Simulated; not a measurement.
Consider a 32-atom cell of (Zn,Sn)N started in the wurtzite structure, site fractions Zn 0.500, Sn 0.500, short-range order 0.00 among the nearest mixed sites of the first mixed sublattice (0 is random, a negative value favours unlike neighbours), space group P1 at the end. Its start, already nearly relaxed by earlier steps:

```yaml
crystal:
  lattice:
    - [6.86042, -0.00235, -0.00838]
    - [-3.43225, 5.96017, -0.00067]
    - [-0.01352, -0.00904, 11.00408]
  atoms:
    - { symbol: Zn, position: [0.16511, 0.32585, 0.01034] }
    - { symbol: Zn, position: [0.16186, 0.32660, 0.48782] }
    - { symbol: Sn, position: [0.17231, 0.84333, 0.00993] }
    - { symbol: Sn, position: [0.17009, 0.84754, 0.48217] }
    - { symbol: Sn, position: [0.66151, 0.32695, 0.01257] }
    - { symbol: Zn, position: [0.66785, 0.33119, 0.48220] }
    - { symbol: Sn, position: [0.66924, 0.84008, 0.00789] }
    - { symbol: Zn, position: [0.67786, 0.84777, 0.47669] }
    - { symbol: Zn, position: [0.33774, 0.17765, 0.25481] }
    - { symbol: Zn, position: [0.33303, 0.16923, 0.75011] }
    - { symbol: Sn, position: [0.32698, 0.64892, 0.25176] }
    - { symbol: Sn, position: [0.32744, 0.65832, 0.74454] }
    - { symbol: Zn, position: [0.84165, 0.17572, 0.26607] }
    - { symbol: Sn, position: [0.83555, 0.17186, 0.73360] }
    - { symbol: Zn, position: [0.82561, 0.65385, 0.26003] }
    - { symbol: Sn, position: [0.82976, 0.65887, 0.73120] }
    - { symbol: N, position: [0.16025, 0.32299, 0.18925] }
    - { symbol: N, position: [0.17172, 0.33027, 0.68782] }
    - { symbol: N, position: [0.16473, 0.83008, 0.19556] }
    - { symbol: N, position: [0.17081, 0.83745, 0.68598] }
    - { symbol: N, position: [0.66876, 0.33079, 0.19566] }
    - { symbol: N, position: [0.65439, 0.32619, 0.68927] }
    - { symbol: N, position: [0.66877, 0.83259, 0.19330] }
    - { symbol: N, position: [0.66207, 0.83063, 0.68852] }
    - { symbol: N, position: [0.34004, 0.17941, 0.43892] }
    - { symbol: N, position: [0.33187, 0.16723, 0.93760] }
    - { symbol: N, position: [0.33643, 0.66801, 0.44164] }
    - { symbol: N, position: [0.33201, 0.66743, 0.93827] }
    - { symbol: N, position: [0.83561, 0.17106, 0.45080] }
    - { symbol: N, position: [0.83405, 0.16724, 0.93274] }
    - { symbol: N, position: [0.82957, 0.66624, 0.44762] }
    - { symbol: N, position: [0.83531, 0.66865, 0.93331] }
```

All values below come from PBE (plane waves to 420 eV, PAW). Scalar-relativistic, without spin–orbit coupling. Its k-point mesh 4×4×2, Fermi–Dirac width 0.01 eV.

Problem. Work out the alloy's volume and bond lengths from the nearly relaxed cell above, which change little in the last relaxation steps, and predict its PBE gap.

Solution. 
* **volume per atom**: 14.05 Å³
* **N–Zn bonds (within 1.22 times the sum of covalent radii)**: 2.084 Å on average, from 1.949 to 2.333 (32)
* **N–Sn bonds (within 1.22 times the sum of covalent radii)**: 2.109 Å on average, from 2.015 to 2.241 (32)
* **PBE gap over the mesh and listed points off it**: closed or nearly so
